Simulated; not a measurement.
W on monolayer 1H MoS2, one in a 3x3 cell, energies for each (79.0 Å²). Energies are against an atom of bcc W, without zero-point or thermal terms; each row is named by its start.

Host crystal: monolayer 1H MoS2, with a band gap (PBE, scalar-relativistic without spin-orbit coupling).

Computed with PBE (plane waves to 420 eV, PAW).

Set-up: 28 atoms; mesh 2x2x1; 0.01 eV smearing; dipole correction on; 1 atoms held, the rest relaxed; each run with such symmetry as its start has; spin-polarised, no spin-orbit, no U, no dispersion correction.

A negative adsorption energy means that the adsorbate is more stable on the surface than in its reference. Starts that drift may end in the same place. Heights count from the host atoms within 0.3 Å of the top one.

| starting site | E_ads (eV) | height (Å) | nearest host atom (Å) | bonded to | change of the vacuum step (eV) | lateral drift (Å) | moment (μB) |
|---|---|---|---|---|---|---|---|
| top S | ? | 2.44 | S 2.42 | S | -0.50 | 0.0 | 6.0 |
| over Mo at depth 1.6 Å | 6.38 | 0.78 | S 2.22 | Mo + 3 S | -0.84 | 0.2 | 4.0 |
| hollow S-S-S | ? | 1.45 | S 2.37 | 3 Mo + 3 S | -0.35 | 0.0 | 6.0 |
| bridge S-S (span 3.2 Å) | 6.38 | 0.78 | S 2.22 | Mo + 3 S | -0.84 | 0.8 | 4.0 |

Problem. Complete the blanks.

Solution. 
- top S, E_ads (eV): 7.56
- hollow S-S-S, E_ads (eV): 6.93
